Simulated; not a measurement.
Output of an unnamed-code run (abridged):

```
WARN dft: RAYON_NUM_THREADS=1 ignored (pool sized by the plan → 1); use --threads N
Pseudopotentials: kind: paw
Pseudopotential: Al, paw, valence charge 3
Pseudopotential: Ga, paw, valence charge 13
Pseudopotential: N, paw, valence charge 5
Crystal: 8 atoms, lattice volume = 85.268 Å³
Basis set: ecut = 420.4159175005146 eV, 1743 PW (Γ)
Bands: 29, of which v1, the nominal top of the filled ones, is band 21 counted from 1 (20 counted from 0)
Symmetry: 24 space group operations
Space group: P-43m (ITA 215), of the structure as read, at distance tolerance 4.4e-5 Å
k-points: 20 of 216 (time reversal used)
PAW frozen core: Al, regenerated for the run's functional, and the local potential with it
PAW frozen core: Ga, regenerated for the run's functional, and the local potential with it
PAW frozen core: N, regenerated for the run's functional, and the local potential with it
Initial density: superposition of atomic densities (chi_scale 0.1, normalization cell, long waves kept (reshape's long-wave potential 0.05 eV rms))
Initial wavefunctions: pseudopotential atomic-orbital guess
Eigensolver: davidson
Functional: x = slater, c = lda
SCF iter   1: F=—  HF=-6756.382713 eV  |F-HF|=—  |Δ(HF+E_count)|=         —  Δρ=1.27e-1  dr2=1.48e1  ethr=3.10e-3  ⟨swp⟩=7.0  Hψ=2692  notcnv=0
all-band conjugate gradients solve this SCF's bands
preconditioner: auto → Resta (q_TF=auto, 2.425 Å⁻¹)
SCF iter   2: F=—  HF=-6751.927462 eV  |F-HF|=—  |Δ(HF+E_count)|=    4.46e0  Δρ=4.63e-2  dr2=1.05e0  ethr=3.10e-3  ⟨swp⟩=3.0  Hψ=1333  notcnv=0  defer=71
SCF iter   3: F=—  HF=-6751.585716 eV  |F-HF|=—  |Δ(HF+E_count)|=   3.42e-1  Δρ=2.13e-2  dr2=2.67e-1  ethr=2.49e-3  ⟨swp⟩=2.0  Hψ=644  notcnv=0  defer=71
SCF iter   4: F=—  HF=-6751.493553 eV  |F-HF|=—  |Δ(HF+E_count)|=   9.22e-2  Δρ=1.99e-3  dr2=1.90e-3  ethr=6.36e-4  ⟨swp⟩=3.0  Hψ=1011  notcnv=0  defer=71
SCF iter   5: F=—  HF=-6751.494971 eV  |F-HF|=—  |Δ(HF+E_count)|=   1.42e-3  Δρ=1.88e-3  dr2=1.56e-3  ethr=4.53e-6  ⟨swp⟩=2.0  Hψ=1018  notcnv=0  defer=71
SCF iter   6: F=—  HF=-6751.493868 eV  |F-HF|=—  |Δ(HF+E_count)|=   1.10e-3  Δρ=1.70e-4  dr2=1.61e-5  ethr=3.72e-6  ⟨swp⟩=2.0  Hψ=1006  notcnv=0  defer=71
SCF iter   7: F=—  HF=-6751.493883 eV  |F-HF|=—  |Δ(HF+E_count)|=   1.45e-5  Δρ=4.76e-5  dr2=1.06e-6  ethr=3.84e-8  ⟨swp⟩=2.5  Hψ=934  notcnv=0  defer=71
SCF iter   8: F=-6751.493884 eV  HF=-6751.493884 eV  |F-HF|=1.18e-8  |Δ(HF+E_count)|=   1.37e-6  Δρ=1.07e-5  dr2=9.23e-8  ethr=2.38e-10  ⟨swp⟩=11.5  Hψ=3002  notcnv=0
SCF 1 converged in 8 iterations: F = -6751.493884 eV  dr2 = 9.23e-8
SCF converged after 8 iterations
Free energy (F): -6751.493884 eV
Harris-Foulkes:  -6751.493884 eV  (|F-HF|=1.18e-8)
Internal energy: -6751.493884 eV  (E = F + TS)
E sigma→0 (E₀):  -6751.493884 eV
Fermi energy:    9.038352 eV
--- Per-component energies (eV) ---
  E_band       = 14.250462
  E_kinetic    = 708.421901
  E_local      = -2492.719934  (includes V_loc(G=0)·N_el)
  E_nonlocal   = 87.985014
  E_hartree    = 1338.632724
  E_xc         = -414.991593
  E_vxc        = -450.387577  (∫ρ·V_xc dr)
  E_paw        = -3732.871025  (= ΣΔE_a)
  E_vpaw       = -516.310617  (= ΣTr[D̂ρ^β])
  E_aug_tail   = 0.003079  (compensation charges beyond the density's cutoff)
  E_ewald      = -2248.169858
  E_core_change = 2.215807  (= ΣΔE_core)
  E_smearing   = -0.000000  (= −TS)
  E_closure    = -0.000000  (closes the sum)
  Σ components = -6751.493884   (vs F -6751.493884, Δ=0.00e0)
--- Forces (eV/Å), atoms counted from 1 ---
  atom   1  Al    -0.00000000     0.00000000     0.00000000
  atom   2  Al    -0.00000000    -0.00000000     0.00000000
  atom   3  Al    -0.00000000    -0.00000000     0.00000000
  atom   4  Ga     0.00000000    -0.00000000     0.00000000
  atom   5  N      0.08039123     0.08039123    -0.08039123
  atom   6  N      0.08039123    -0.08039123     0.08039123
  atom   7  N     -0.08039123    -0.08039123    -0.08039123
  atom   8  N     -0.08039123     0.08039123     0.08039123
  max |Σ_I F_I| component: 9.71e-17 eV/Å
--- Stress (GPa, compression-positive) ---
       -4.293029       0.000000      -0.000000
       -0.000000      -4.293029      -0.000000
        0.000000      -0.000000      -4.293029
  P = ⅓ Tr σ = -4.2930 GPa (-42.930 kbar)
  The stress holds the Pulay correction. Without it, at fixed plane waves, as pw.x and ABINIT print it: P = -4.6552 GPa
--- Band table (eV; the first three rows and the last of 20) ---
  k-point 0: bands = ["-7.6984", "-6.1144", "-6.1144", "-6.1144", "-5.4758", "-5.4758", "-4.2746", "-4.2746", "-4.2746", "1.5327", "2.4493", "2.4493", "5.3314", "5.3314", "5.3314", "5.3592", "5.3592", "5.3592", "7.3345", "7.3345", "7.3345", [...]
  k-point 1: bands = ["-7.5701", "-6.1485", "-6.1220", "-6.1220", "-5.4744", "-5.4710", "-4.5227", "-4.2471", "-4.2471", "1.7604", "2.5808", "2.6911", "4.9974", "5.0656", "5.0656", "5.0999", "5.4584", "5.4584", "6.7400", "7.1893", "7.1893", [...]
  k-point 2: bands = ["-7.2138", "-6.3005", "-6.1370", "-6.1370", "-5.4717", "-5.4570", "-5.0072", "-4.1918", "-4.1918", "2.2806", "2.9456", "3.3552", "4.2626", "4.4967", "4.6048", "4.6048", "5.6202", "5.7710", "5.7710", "6.7933", "6.7933", [...]
  k-point 19: bands = ["-6.4099", "-6.4099", "-6.4099", "-5.7089", "-5.4393", "-5.4393", "-4.5909", "-4.5909", "-4.5909", "0.6863", "1.3373", "1.3373", "1.3373", "6.6112", "6.6112", "6.6112", "6.7360", "6.7360", "6.9595", "6.9595", "6.9595", [...]
```

The structure:

```
CELL_PARAMETERS angstrom
      4.40144     0.00000     0.00000
      0.00000     4.40144     0.00000
      0.00000     0.00000     4.40144
ATOMIC_POSITIONS crystal
  Al 0.50000 0.50000 0.00000
  Al 0.00000 0.50000 0.50000
  Al 0.50000 0.00000 0.50000
  Ga 0.00000 0.00000 0.00000
  N  0.74416 0.74416 0.25584
  N  0.74416 0.25584 0.74416
  N  0.25584 0.25584 0.25584
  N  0.25584 0.74416 0.74416
```

Problem. What input produced this log?

Solution. Other spellings and defaults could give the same log, and not every line can be read from it. The input that was run (DFT, LDA (PW92), plane waves, PAW files made with PBE):

Unnamed-code input:
```yaml
crystal:
  lattice:
    - [4.401440, 0.000000, 0.000000]
    - [0.000000, 4.401440, 0.000000]
    - [0.000000, 0.000000, 4.401440]
  atoms:
    - { symbol: Al, position: [0.500000, 0.500000, 0.000000] }
    - { symbol: Al, position: [0.000000, 0.500000, 0.500000] }
    - { symbol: Al, position: [0.500000, 0.000000, 0.500000] }
    - { symbol: Ga, position: [0.000000, 0.000000, 0.000000] }
    - { symbol: N, position: [0.744160, 0.744160, 0.255840] }
    - { symbol: N, position: [0.744160, 0.255840, 0.744160] }
    - { symbol: N, position: [0.255840, 0.255840, 0.255840] }
    - { symbol: N, position: [0.255840, 0.744160, 0.744160] }
basis:
  ecutwfc: 30.9 Ry
kpoints:
  mp_grid:
    grid: [6, 6, 6]
hamiltonian:
  xc: lda
  pseudopotentials:
    paw: { folder: ./paw }
    kind: paw
scf:
  occupations:
    method: fermi_dirac
    width: 0.0015 Ry
output:
  forces: true
  eigenvalues: true
  stress: true
```

The starting cell comes from a database of computed structures (which also holds hypothetical and non-ambient phases and stackings), without a prior relaxation at this level. With a pressure of about -4 GPa the cell is away from its equilibrium volume at this level. The unnamed code's pressure includes its estimate of the finite-basis (Pulay) stress.

The unnamed code is a first-principles code.
